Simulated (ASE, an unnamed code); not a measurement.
A thermal frame of CdGeAs2, cell Cd16Ge16As32, brought to this temperature after a much hotter stage, at a temperature that wasn't checked against the liquidus, so perhaps supercooled [in the CHGNet run: it was liquid; mean temperature 1047 K (target 1020 K); density 4.74 g/cm³, volume +18 % from the start crystal's], from MD with the machine-learned potential CHGNet 0.3.0 in ASE at 1020 K. All values below come from PBE (plane waves, PAW; the unnamed code).

- plane-wave cutoff: 420 eV
- k-points: one point, (1/4, 1/4, 1/4)
- Fermi-Dirac width: 0.088 eV
- spin: not polarised; no spin-orbit coupling

A check of the k-sampling: on the last frame of the same run a denser mesh moved the PBE forces by 0.061 eV/Å rms, the static pressure by -0.02 GPa and the free energy by -3 meV/atom. CHGNet's forces on these frames are only 0.74 times the DFT ones, so the liquid was sampled on a softer energy surface than DFT's, and its structure may differ from that of DFT's own dynamics at this temperature.

```
CELL_PARAMETERS angstrom
     12.56940     0.00000     0.00000
      0.00000    12.56940     0.00000
      0.00000     0.00000    11.87110
ATOMIC_POSITIONS crystal
  Cd 0.98670 0.10541 0.98120
  Cd 0.06058 0.35805 0.04811
  Ge 0.49982 0.99460 0.63183
  Ge 0.77654 0.09469 0.27991
  As 0.22628 0.93244 0.40605
  As 0.55336 0.57444 0.59825
  As 0.15341 0.27919 0.26830
  As 0.61015 0.01443 0.33214
  Cd 0.88832 0.49909 0.25848
  Cd 0.21681 0.81684 0.94448
  Ge 0.55466 0.14942 0.82015
  Ge 0.91532 0.67016 0.03498
  As 0.81584 0.19454 0.48219
  As 0.48086 0.17972 0.32786
  As 0.67917 0.37190 0.71036
  As 0.86318 0.30087 0.95749
  Cd 0.91072 0.77424 0.61361
  Cd 0.15312 0.56831 0.23040
  Ge 0.36433 0.60096 0.52778
  Ge 0.10317 0.11330 0.39570
  As 0.79354 0.45884 0.02142
  As 0.43603 0.15973 0.52450
  As 0.10870 0.98612 0.86181
  As 0.75531 0.46650 0.54628
  Cd 0.43032 0.31778 0.67417
  Cd 0.11437 0.90138 0.66050
  Ge 0.20149 0.73058 0.43985
  Ge 0.35255 0.87936 0.70711
  As 0.12607 0.43961 0.59675
  As 0.28424 0.06047 0.77034
  As 0.56296 0.76758 0.91705
  As 0.75142 0.70149 0.83515
  Cd 0.28586 0.92078 0.18301
  Cd 0.98252 0.29606 0.38165
  Ge 0.12093 0.59128 0.97541
  Ge 0.07859 0.11889 0.18725
  As 0.49956 0.56599 0.92709
  As 0.77464 0.33895 0.29786
  As 0.58665 0.98977 0.90588
  As 0.03359 0.84945 0.41511
  Cd 0.88593 0.29995 0.68915
  Cd 0.75404 0.02169 0.60154
  Ge 0.91896 0.88149 0.85103
  Ge 0.03675 0.46782 0.78615
  As 0.18399 0.64834 0.64467
  As 0.64407 0.08253 0.11930
  As 0.08495 0.71467 0.80453
  As 0.16800 0.25217 0.53440
  Cd 0.34779 0.62994 0.78645
  Cd 0.44504 0.11372 0.08208
  Ge 0.78522 0.86558 0.02813
  Ge 0.70018 0.30771 0.09544
  As 0.32105 0.33007 0.39945
  As 0.50922 0.28844 0.94934
  As 0.31322 0.51494 0.34175
  As 0.85855 0.78605 0.18880
  Cd 0.06652 0.78293 0.19864
  Cd 0.18492 0.28060 0.74363
  Ge 0.62827 0.33203 0.43474
  Ge 0.67856 0.51181 0.85986
  As 0.30900 0.20858 0.92890
  As 0.64177 0.72424 0.65791
  As 0.77379 0.00637 0.81105
  As 0.57966 0.87857 0.08856
```

Task: Give the forces on atoms 2, 4, 8, 14, 20, 25, 34, 40, 41, 45, 48, 49, 51, 52, 53, 62 (eV/Å), the static pressure (no kinetic part).

Result: 
```tsv
atom	Fx Fy Fz
Cd2	0.227 0.159 0.064
Ge4	1.088 0.314 0.275
As8	-0.702 0.172 -0.201
As14	0.442 -0.483 0.119
Ge20	-0.156 -1.566 -0.028
Cd25	0.312 0.631 0.284
Cd34	-0.998 0.440 0.523
As40	0.700 0.177 0.441
Cd41	0.188 0.108 0.202
As45	0.095 -0.499 -0.297
As48	0.615 -0.115 -1.003
Cd49	0.423 0.064 0.248
Ge51	-0.470 0.600 -0.450
Ge52	-0.593 -0.877 0.476
As53	-0.193 -0.017 -0.040
As62	0.431 1.467 -0.039
```
- static pressure (no kinetic part): 0.81 GPa
